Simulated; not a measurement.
L1₂ (Cu3Au-type) Cu₃Au was calculated with r²SCAN (PAW).

Settings: plane-wave cutoff 500 eV, 14×14×14 k mesh, Fermi–Dirac smearing 0.1 eV, no spin polarisation, scalar-relativistic PAW data made under PBE.

Computed at the level's own relaxed cell.

### Question
Predict the volume per atom and lattice constant a.

### Answer

volume per atom: 13.02 Å³/atom
lattice constant a: 3.735 Å

Measured, for comparison: equilibrium volume per atom 13.18 Å³/atom, lattice constant a 3.75 Å (temperature not stated, not corrected to a static lattice; as tabulated in Nepal et al. (2019), arXiv:1905.09348). Computed (rounded) less measured: equilibrium volume per atom -1.2 %, lattice constant a -0.4 %. A static lattice is as a rule a little smaller and stiffer than an uncorrected measurement, which can account for part of this.

Spin–orbit coupling is not included; it can shift volumes and moduli of such heavy elements.

Computed values are for the static lattice.

Cost on a shared machine: roughly 110 core-seconds.
